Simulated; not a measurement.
**Unnamed-code run on Ti3O4 (Cmmm, 7 atoms in the cell): self-consistent single point**

Computed with PBEsol, PAW files made with PBE (plane waves; the unnamed code).

The input file:

Unnamed-code input:
```yaml
# Ti3O4
crystal:
  lattice:
    - [2.982733, -4.158712, 0.000000]
    - [2.982733, 4.158712, 0.000000]
    - [0.000000, 0.000000, 3.078673]
  atoms:
    - { symbol: Ti, position: [0.000000, 0.000000, 0.500000] }
    - { symbol: Ti, position: [0.500000, 0.000000, 0.000000] }
    - { symbol: Ti, position: [0.000000, 0.500000, 0.000000] }
    - { symbol: O, position: [0.765000, 0.765000, 0.000000] }
    - { symbol: O, position: [0.235000, 0.235000, 0.000000] }
    - { symbol: O, position: [0.257130, 0.742870, 0.500000] }
    - { symbol: O, position: [0.742870, 0.257130, 0.500000] }
basis:
  ecutwfc: 420.0
kpoints:
  mp_grid: { grid: [5, 5, 8] }
hamiltonian:
  xc: pbesol
  pseudopotentials: { paw: { folder: ./paw }, kind: paw }
scf:
  occupations: { method: fermi_dirac, width: 0.1 }
output:
  forces: true
  eigenvalues: true
  stress: true
```

Output (repeated stretches shortened):

```
WARN dft: RAYON_NUM_THREADS=1 ignored (pool sized by the plan → 1); use --threads N
Pseudopotentials: kind: paw
Pseudopotential: Ti, paw, valence charge 12
Pseudopotential: O, paw, valence charge 6
Crystal: 7 atoms, lattice volume = 76.378 Å³
Basis set: ecut = 420 eV, 1475 PW (Γ), exchange–correlation on 72×72×48 points (8 copies of the dense FFT grid, shifted against one another)
Bands: 37, of which v1, the nominal top of the filled ones, is band 30 counted from 1 (29 counted from 0)
Symmetry: 8 space group operations
Space group: Cmmm (ITA 65), of the structure as read, at distance tolerance 4.2e-5 Å
k-points: 45 of 200
PAW frozen core: Ti, regenerated for the run's functional, and the local potential with it
PAW frozen core: O, regenerated for the run's functional, and the local potential with it
Initial density: superposition of atomic densities (chi_scale 0.1, normalization cell, long waves kept (reshape's long-wave potential 0.06 eV rms))
Initial wavefunctions: pseudopotential atomic-orbital guess
Eigensolver: davidson
Functional: x = pbesol(κ = 0.804, μ = 0.12345679012345678), c = pbesol(β = 0.046)
SCF iter   1: F=—  HF=-9676.463069 eV  |F-HF|=—  |Δ(HF+E_count)|=         —  Δρ=1.14e-1  dr2=1.45e1  ethr=3.10e-3  ⟨swp⟩=5.9  Hψ=6007  notcnv=0
all-band conjugate gradients solve this SCF's bands
preconditioner: auto → Kerker (q_TF=auto, 2.621 Å⁻¹)
SCF iter   2: F=—  HF=-9675.102827 eV  |F-HF|=—  |Δ(HF+E_count)|=    1.36e0  Δρ=3.75e-2  dr2=2.72e0  ethr=3.10e-3  ⟨swp⟩=2.9  Hψ=3019  notcnv=0
SCF iter   3: F=—  HF=-9674.829775 eV  |F-HF|=—  |Δ(HF+E_count)|=   2.73e-1  Δρ=1.47e-2  dr2=6.41e-1  ethr=3.10e-3  ⟨swp⟩=2.0  Hψ=2266  notcnv=0
SCF iter   4: F=—  HF=-9674.670121 eV  |F-HF|=—  |Δ(HF+E_count)|=   1.60e-1  Δρ=5.68e-3  dr2=6.73e-2  ethr=1.07e-3  ⟨swp⟩=2.4  Hψ=2560  notcnv=0
SCF iter   5: F=—  HF=-9674.664086 eV  |F-HF|=—  |Δ(HF+E_count)|=   6.04e-3  Δρ=2.23e-3  dr2=4.58e-3  ethr=1.12e-4  ⟨swp⟩=2.0  Hψ=2343  notcnv=0
SCF iter   6: F=—  HF=-9674.666253 eV  |F-HF|=—  |Δ(HF+E_count)|=   2.17e-3  Δρ=7.82e-4  dr2=4.94e-4  ethr=7.63e-6  ⟨swp⟩=2.0  Hψ=2275  notcnv=0
SCF iter   7: F=—  HF=-9674.666788 eV  |F-HF|=—  |Δ(HF+E_count)|=   5.35e-4  Δρ=2.97e-4  dr2=8.02e-5  ethr=8.23e-7  ⟨swp⟩=2.0  Hψ=2519  notcnv=0
SCF iter   8: F=—  HF=-9674.666862 eV  |F-HF|=—  |Δ(HF+E_count)|=   7.38e-5  Δρ=1.03e-4  dr2=7.73e-6  ethr=1.34e-7  ⟨swp⟩=2.0  Hψ=2385  notcnv=0
SCF iter   9: F=—  HF=-9674.666866 eV  |F-HF|=—  |Δ(HF+E_count)|=   3.90e-6  Δρ=2.58e-5  dr2=4.29e-7  ethr=1.29e-8  ⟨swp⟩=2.1  Hψ=2534  notcnv=0
SCF iter  10: F=-9674.666866 eV  HF=-9674.666866 eV  |F-HF|=1.27e-8  |Δ(HF+E_count)|=   1.41e-8  Δρ=7.64e-6  dr2=2.80e-8  ethr=1.67e-10  ⟨swp⟩=7.6  Hψ=7250  notcnv=0
SCF 1 converged in 10 iterations: F = -9674.666866 eV  dr2 = 2.80e-8
SCF converged after 10 iterations
Free energy (F): -9674.666866 eV
Harris-Foulkes:  -9674.666866 eV  (|F-HF|=1.27e-8)
Internal energy: -9674.552566 eV  (E = F + TS)
E sigma→0 (E₀):  -9674.609716 eV
Entropy (-TS):   -0.114300 eV (-16.329 meV/atom)
Fermi energy:    12.939294 eV
--- Per-component energies (eV) ---
  E_band       = -494.844988
  E_kinetic    = 1507.640992
  E_local      = -4077.799054  (includes V_loc(G=0)·N_el)
  E_nonlocal   = 394.411281
  E_hartree    = 1582.334671
  E_xc         = -628.424088
  E_vxc        = -797.920337  (∫ρ·V_xc dr)
  E_paw        = -3675.172399  (= ΣΔE_a)
  E_vpaw       = -685.849797  (= ΣTr[D̂ρ^β])
  E_aug_tail   = 0.002821  (compensation charges beyond the density's cutoff)
  E_ewald      = -4778.106095
  E_core_change = 0.559305  (= ΣΔE_core)
  E_smearing   = -0.114300  (= −TS)
  E_closure    = -0.000000  (closes the sum)
  Σ components = -9674.666866   (vs F -9674.666866, Δ=0.00e0)
--- Forces (eV/Å), atoms counted from 1 ---
  atom   1  Ti    -0.00000000    -0.00000000     0.00000000
  atom   2  Ti    -0.00000000     0.00000000     0.00000000
  atom   3  Ti    -0.00000000    -0.00000000     0.00000000
  atom   4  O      0.58310092    -0.00000000    -0.00000000
  atom   5  O     -0.58310092     0.00000000     0.00000000
  atom   6  O      0.00000000     0.44579317     0.00000000
  atom   7  O     -0.00000000    -0.44579317     0.00000000
  max |Σ_I F_I| component: 1.11e-16 eV/Å
--- Stress (GPa, compression-positive) ---
      -14.994800      -0.000000       0.000000
       -0.000000     -18.216829       0.000000
        0.000000       0.000000     -18.558574
  P = ⅓ Tr σ = -17.2567 GPa (-172.567 kbar)
  The stress holds the Pulay correction. Without it, at fixed plane waves, as pw.x and ABINIT print it: P = -17.7090 GPa
--- Band table (eV; the first three rows and the last of 45) ---
  k-point 0: bands = ["-45.0525", "-45.0070", "-44.8154", "-21.7937", "-21.6544", "-21.4415", "-21.3450", "-21.2634", "-21.2520", "-21.1699", "-21.1406", "-21.0046", "-7.9165", "-6.9714", "-6.7402", "-6.1101", "4.4514", "4.9663", "6.0429", "6.2811", [...]
  k-point 1: bands = ["-45.0475", "-45.0036", "-44.8130", "-21.7696", "-21.6316", "-21.4339", "-21.3859", "-21.2888", "-21.2582", "-21.1942", "-21.1793", "-21.0174", "-7.7946", "-6.9026", "-6.8042", "-6.1488", "4.6678", "5.1500", "6.0633", "6.3367", [...]
  k-point 2: bands = ["-45.0352", "-44.9953", "-44.8075", "-21.7074", "-21.5706", "-21.4817", "-21.4151", "-21.3768", "-21.3229", "-21.2459", "-21.2077", "-21.0525", "-7.4846", "-6.9567", "-6.7443", "-6.2429", "5.2300", "5.6317", "6.1118", "6.1605", [...]
  k-point 44: bands = ["-45.0171", "-44.9841", "-44.7998", "-21.7940", "-21.6817", "-21.5503", "-21.4848", "-21.4183", "-21.2432", "-21.2303", "-21.2232", "-21.0378", "-7.3360", "-6.7992", "-6.7221", "-6.2192", "4.4246", "5.0784", "6.1075", [...]
```

The run converged in 10 iterations.

The starting cell comes from a database of computed structures (which also holds hypothetical and non-ambient phases and stackings), without a prior relaxation at this level. Its lattice was rescaled by a random factor within 2.5 % of one. Spin polarisation is off, so a magnetic state, if there is one, cannot be reached. With a pressure of about -17 GPa the cell is away from its equilibrium volume at this level. The unnamed code's pressure includes its estimate of the finite-basis (Pulay) stress.
